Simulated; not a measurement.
System: Ca2BeN2 (model structure, started from the Ca2ZnN2 type, I4/mmm, No. 139, 5 atoms in the cell). Method: dielectric-dependent PBEsol hybrid (plane waves, PAW).

Run with plane-wave cutoff 460 eV, 8×8×8 k mesh, Fermi–Dirac smearing 0.01 eV, exact-exchange fraction 0.176 as found, scalar-relativistic PAW data made under PBE.

Cell (relaxed with PBEsol):

BeCa₂N₂ is modelled in the tetragonal space group I4/mmm (No. 139), Pearson symbol tI10. Lattice parameters: a = 3.516 Å, b = 3.516 Å, c = 11.460 Å, α = 90.00°, β = 90.00°, γ = 90.00°. Ca on 4e sees 5 N at 2.408–2.498 Å (square pyramidal). Be on 2a has 2 N at 1.540 Å (linear). N on 4e is coordinated by 1 Be at 1.540 Å and 5 Ca at 2.408–2.498 Å (octahedral). (Neighbours: up to the widest gap in distance over summed covalent radii, below 1.35, at either atom; cation-cation and far metal-metal contacts left out.)
(The calculation used a cell of 5 atoms; values per cell refer to that cell.)

### Question
Give the computed band gap and smallest direct gap on the k points sampled.

### Answer

- band gap = 2.15 eV (on the SCF k mesh) (indirect)
- smallest direct gap on the k points sampled = 2.22 eV

Note: the relaxation could raise the start's symmetry but not lower it, so the cell can be a saddle point; cell and atoms aren't relaxed at this level (largest force component 0.25 eV/Å, pressure -0.6 GPa).

The computed numbers hold no vibrational or temperature effects.

Cost on a shared machine: around 9 core-minutes (rough).

A model structure was made by putting elements into a prototype or built by hand; it is no filed structure, need not be a known phase, and can be a saddle point held by its symmetry.
